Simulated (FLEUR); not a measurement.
**Short convergence ladders for Y (P-3m1, 2 atoms in the cell)**

```yaml
crystal:
  lattice:
    - [1.81953, -3.15151, 0.00000]
    - [1.81953, 3.15151, 0.00000]
    - [0.00000, 0.00000, 5.71281]
  atoms:
    - { symbol: Y, position: [0.33333, 0.66667, 0.25875] }
    - { symbol: Y, position: [0.66667, 0.33333, 0.75000] }
```

Base method: PBE, all-electron FLAPW (FLEUR), scalar-relativistic valence.

Base settings: Kmax = 3.8 1/bohr; GmaxXC = 11.4 1/bohr; xcFunctional = pbe; jspins = 1; l_soc = F; mode = hist; fermiSmearingEnergy = 0.00367493 Htr; mesh (inpgen div1-3) = 5 5 3; inpgen gamma flag = false; Gmax = 11.4 1/bohr.

**The k-point mesh**

Moved along: kpt_gamma.

Only quantities that move along the ladder and can be compared are tabulated.

| kpt_div | free energy less the last step's (meV/atom) |
|---|---|
| 2 2 1 | -617.15 |
| 3 3 2 | 42.02 |
| 4 4 3 | 14.86 |
| 5 5 3 | 12.97 |
| 6 6 4 | -4.55 |
| 11 11 6 | 0.00 |

Coarsest kpt_div that holds the free energy within 5 meV/atom: not settled: the last two steps still differ by 4.5 meV/atom, over half the tolerance, so the ladder does not show it.

**The k-point mesh at a smearing width of 0.05 eV**

In this ladder: fermiSmearingEnergy = 0.00183747 Htr. Moved along: kpt_gamma.

The second cell is the first with its lattice scaled by 0.98.

Only quantities that move along the ladder and can be compared are tabulated.

| kpt_div | free energy less the last step's (meV/atom) | energy of the compressed cell less the first (meV/atom) |
|---|---|---|
| 4 4 2 | 23.06 | 30.22 |
| 7 7 4 | -3.87 | 19.71 |
| 9 9 5 | 0.28 | 17.93 |
| 11 11 7 | 0.62 | 18.47 |
| 17 17 9 | 0.00 | 18.29 |

Coarsest kpt_div that holds the free energy within 2 meV/atom of the last step, with all finer ones: 9 9 5; the step before is off by 3.9 meV/atom.

Coarsest kpt_div that holds the energy of the compressed cell less the first within 2 meV/atom of the last step, with all finer ones: 7 7 4; the step before is off by 12 meV/atom.

**The mesh under tetrahedron occupations**

In this ladder: mode = tetra; fermiSmearingEnergy = 0.0001 Htr; kpt_gamma = true.

Only quantities that move along the ladder and can be compared are tabulated.

```csv
kpt_div,free energy less the last step's (meV/atom)
4 4 3,45.35
5 5 3,38.86
7 7 4,19.70
10 10 6,5.22
13 13 7,0.00
```

Coarsest kpt_div that holds the free energy within 2 meV/atom: not settled: the last two steps still differ by 5.2 meV/atom, over half the tolerance, so the ladder does not show it.

On the base run: the starting cell has typed, rounded lattice constants, without a prior relaxation at this level. Its lattice was rescaled by up to half a per cent. One atom was moved a little off its site on purpose. Values depend on the basis (sphere radii, cutoffs, local orbitals), which need not be converged.
